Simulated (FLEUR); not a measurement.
A self-consistent single point of Li₂O (Fm-3m, 3 atoms in the cell) with FLEUR.

Method of the run: PBEsol, all-electron FLAPW (FLEUR), scalar-relativistic valence run with FLEUR.

```
Li2O
1.0
    0.00000     2.28078     2.28078
    2.28078     0.00000     2.28078
    2.28078     2.28078     0.00000
Li O
2 1
Direct
  0.75000   0.75000   0.75000
  0.25000   0.25000   0.25000
  0.00000   0.00000   0.00000
```

Reference input (self-consistent single point, DFT, PBE, all-electron FLAPW (FLEUR), scalar-relativistic valence): Kmax = 4.6 1/bohr; GmaxXC = 13.8 1/bohr; xcFunctional = pbe; jspins = 1; l_soc = F; mode = hist; fermiSmearingEnergy = 0.00073499 Htr; mesh (inpgen div1-3) = 6 6 6; inpgen gamma flag = true; Gmax = 13.8 1/bohr; numbands = 0; maxIterBroyd = 40. This run's input differs from it in these lines:

```diff
@@ -15,2 +15,3 @@
 &comp jspins=1 /
+&exco xctyp='PBEs' /
 &kpt div1=6 div2=6 div3=6 gamma=t /
@@ -27,3 +28,3 @@
       <coreElectrons ctail="T" frcor="F" kcrel="0" coretail_lmax="0"/>
-      <xcFunctional name="pbe" relativisticCorrections="F"/>
+      <xcFunctional name="PBEs" relativisticCorrections="F"/>
       <magnetism jspins="1"/>
```

Output (repeated stretches shortened):

```
 Iteration:     1   Distance:      21.83966123 me/bohr^3
 Iteration:     2   Distance:      18.41277038 me/bohr^3
 Iteration:     3   Distance:       6.53494134 me/bohr^3
 Iteration:     4   Distance:       5.82511353 me/bohr^3
 Iteration:     5   Distance:       0.62984491 me/bohr^3
   [... 6 lines left out ...]
 Iteration:    12   Distance:       0.00033257 me/bohr^3
 Iteration:    13   Distance:       0.00001296 me/bohr^3
 Iteration:    14   Distance:       0.00002043 me/bohr^3
 Iteration:    15   Distance:       0.00000087 me/bohr^3
 Run finished successfully
 Stop message:
   Structural relaxation: Done

[file out, last iteration]
             iter=     16
[...]
          total density-effective poten   -1.3338479477E+02
          total charge density-energy d   -1.2039744929E+01
 Updated energy parameters for spin:           1
[...]
 fermi energy and band-weighting factors:

[...]
FERMIE:
          first approx. to ef    (T=0)  :   0.056227 htr   (energy of the highest occ. eigenvalue)
          number of occ. states  (T=0)  :         64
          first approx. to seigv (T=0)  :  -0.949189 htr
          sum of weights of occ. states :   4.000000
          sum of semicore charge        :   0.000000 e
FERHIS:  Fermi-Energy by histogram:
          bandgap                     :   0.181044 htr
   [... lines left out ...]
          charge neutrality (T=0)     :   0.000000    (zero if the highest occ. eigenvalue is "entirely" occupied)
 Direct bandgap for spin            1 :   0.20204001240506569       Htr
 ---->    free energy=                       -90.0644828589 htr
   [... lines left out ...]
      extrapolation for T->0
 ---->    total electron energy=             -90.0644828589 htr
 ***** TOTAL FORCES ON ATOMS *****
 TOTAL FORCE FOR ATOM TYPE=  1  X= -2.155   Y= -2.155   Z= -2.155
                       FX_TOT= 0.000000 FY_TOT= 0.000000 FZ_TOT= 0.000000
 TOTAL FORCE FOR ATOM TYPE=  2  X=  0.000   Y=  0.000   Z=  0.000
                       FX_TOT= 0.000000 FY_TOT= 0.000000 FZ_TOT= 0.000000
 Structural relaxation: Done
```

The run converged in 15 iterations. FLEUR gives forces in its relaxation mode, with a further iteration, so its stop message speaks of a relaxation. Against the reference run the gap on the mesh goes from 5.088 to 4.926 eV.

The starting cell comes from a database of computed structures (which also holds hypothetical and non-ambient phases and stackings), without a prior relaxation at this level. Its lattice was rescaled by a random factor within 2.5 % of one. Values depend on the basis (sphere radii, cutoffs, local orbitals), which need not be converged.
